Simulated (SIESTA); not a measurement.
Short convergence ladders for Pd (Fm-3m, 1 atom in the cell)

```yaml
crystal:
  lattice:
    - [0.00000, 1.95084, 1.95084]
    - [1.95084, 0.00000, 1.95084]
    - [1.95084, 1.95084, 0.00000]
  atoms:
    - { symbol: Pd, position: [0.00000, 0.00000, 0.00000] }
```

Base method: GGA PBE, numerical atomic orbitals DZP, PseudoDojo PBE standard norm-conserving potentials (rewritten from UPF to PSML) in SIESTA.

Base settings: XC.functional = GGA; XC.authors = PBE; potentials = PseudoDojo PBE standard; PAO.BasisSize = DZP; PAO.EnergyShift = 0.005 Ry; MeshCutoff = 300 Ry; kgrid.MonkhorstPack = 5 5 5; OccupationFunction = FD; ElectronicTemperature = 0.1 eV; MaxSCFIterations = 150.

Core times come from one kind of shared machine, to one figure; runs under 30 s give none.

**The cutoff of the real-space grid**

The second cell is the first with its lattice scaled by 0.98.

The mesh stays at the base's, so the ladder's end is converged at best in this setting alone.

Only quantities that move along the ladder and can be compared are tabulated.

| MeshCutoff | free energy less the last step's (meV/atom) | energy of the compressed cell less the first (meV/atom) | pressure (GPa) |
|---|---|---|---|
| 120 Ry (139 Ry used) | -80.63 | 101.70 | 12.23 |
| 165 Ry (176 Ry used) | -37.11 | 96.96 | 11.17 |
| 180 Ry (218 Ry used) | -18.59 | 78.45 | 10.65 |
| 300 Ry (314 Ry used) | -6.56 | 93.13 | 10.44 |
| 405 Ry (490 Ry used) | -1.71 | 92.48 | 10.36 |
| 525 Ry (558 Ry used) | -1.14 | 92.51 | 10.32 |
| 720 Ry (871 Ry used) | 0.00 | 92.02 | 10.34 |

At 180 Ry and 720 Ry the compressed cell falls to a grid with fewer points than the first cell's, so their energy difference carries a grid error that cancels less well. The dip to 78.45 meV/atom at 180 Ry is such an artefact, not a property of Pd.

Coarsest MeshCutoff that holds the free energy within 5 meV/atom of the last step, with all finer ones: 405 Ry (490 Ry used); the step before is off by 6.6 meV/atom.

Coarsest MeshCutoff that holds the pressure within 1 GPa of the last step, with all finer ones: 165 Ry (176 Ry used); the step before is off by 1.9 GPa.

**The cutoff of the real-space grid at other steps, with the same potentials**

The second cell is the first with its lattice scaled by 0.98.

The mesh stays at the base's, so the ladder's end is converged at best in this setting alone.

Only quantities that move along the ladder and can be compared are tabulated.

```tsv
MeshCutoff	free energy less the last step's (meV/atom)	energy of the compressed cell less the first (meV/atom)	pressure (GPa)
135 Ry (139 Ry used)	-80.24	101.70	12.23
210 Ry (218 Ry used)	-18.21	94.47	10.65
255 Ry (314 Ry used)	-6.18	93.13	10.44
450 Ry (490 Ry used)	-1.33	92.48	10.36
600 Ry (706 Ry used)	0.00	92.40	10.36
```

Coarsest MeshCutoff that holds the energy of the compressed cell less the first within 0.5 meV/atom of the last step, with all finer ones: 450 Ry (490 Ry used); the step before is off by 0.73 meV/atom.

Coarsest MeshCutoff that holds the free energy within 5 meV/atom of the last step, with all finer ones: 450 Ry (490 Ry used); the step before is off by 6.2 meV/atom.

Coarsest MeshCutoff that holds the pressure within 1 GPa of the last step, with all finer ones: 210 Ry (218 Ry used); the step before is off by 1.9 GPa.

**The relaxed cell against the cutoff**

In this ladder: MD.TypeOfRun = FIRE; MD.Steps = 40; MD.MaxForceTol = 0.02 eV/Ang; MD.VariableCell = true; MD.MaxStressTol = 0.05 GPa.

The mesh stays at the base's, so the ladder's end is converged at best in this setting alone.

Only quantities that move along the ladder and can be compared are tabulated.

| MeshCutoff | relaxed volume (Å³/atom) | relaxation steps | core time / last (rough) |
|---|---|---|---|
| 150 Ry (163 Ry used) | 15.937 | 38 | 0.4 |
| 180 Ry (206 Ry used) | 15.846 | 29 | 0.4 |
| 210 Ry (300 Ry used) | 15.800 | 21 | 0.4 |
| 300 Ry (301 Ry used) | 15.807 | 20 | 0.4 |
| 450 Ry (470 Ry used) | 15.807 | 20 | 0.6 |
| 600 Ry (677 Ry used) | 15.797 | 21 | 1 |

Coarsest MeshCutoff that holds the relaxed volume within 0.079 Å³/atom of the last step, with all finer ones: 180 Ry (206 Ry used), at about 0.4 of the last step's time; the step before is off by 0.14 Å³/atom.

At the lowest cutoff the cell relaxes to a volume 0.9 % larger than at the highest.

On the base run: the starting cell has typed, rounded lattice constants, without a prior relaxation at this level. Its lattice was rescaled by up to half a per cent. Spin polarisation is off. Values carry the incompleteness of an atom-centred basis. Without a gap this mesh is coarse (it stands for a supercell whose shortest vector is 14 Å).

Left out of this page: 8 runs of the series outside the window shown, repeating another row's setting, or not comparable.
